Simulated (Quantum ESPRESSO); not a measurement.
A short convergence ladder for GaAs (R3m, 2 atoms in the cell)

```
CELL_PARAMETERS angstrom
      2.00757    -1.15907     3.27834
      0.00000     2.31814     3.27834
     -2.00757    -1.15907     3.27834
ATOMIC_POSITIONS crystal
  Ga 0.00508 0.00508 0.00508
  As 0.25000 0.25000 0.25000
```

Base method: PBEsol, PseudoDojo standard norm-conserving (PBESOL) pseudopotentials (plane waves; Quantum ESPRESSO).

Base settings: ecutwfc = 85 Ry; occupations = smearing; smearing = fd; degauss = 0.00147 Ry; potentials = {Ga: Ga.upf, As: As.upf}; K_POINTS = automatic 5 5 5 0 0 0; conv_thr = 1e-10 Ry; mixing_beta = 0.7.

**The width of Fermi-Dirac smearing**

The mesh stays at the base's, so the ladder's end is converged at best in this setting alone.

The base run has a gap of 0.25 eV on this mesh, and wide smearing excites electrons across it.

Only energies are tabulated.

| degauss | free energy less the last step's (meV/atom) | energy extrapolated to zero width less the last step's (meV/atom) |
|---|---|---|
| 0.073499 Ry | -425.66 | 148.44 |
| 0.036749 Ry | -56.44 | 30.92 |
| 0.0147 Ry | -2.70 | 1.34 |
| 0.0073499 Ry | 0.00 | 0.00 |

Widest degauss that holds the free energy within 5 meV/atom: not settled: the last two steps still differ by 2.7 meV/atom, over half the tolerance, so the ladder does not show it.

Widest degauss that holds the energy extrapolated to zero width within 2 meV/atom: not settled: the last two steps still differ by 1.3 meV/atom, over half the tolerance, so the ladder does not show it.

On the base run: the starting cell has typed, rounded lattice constants, without a prior relaxation at this level. Its lattice was rescaled by up to half a per cent. One atom was moved a little off its site on purpose.
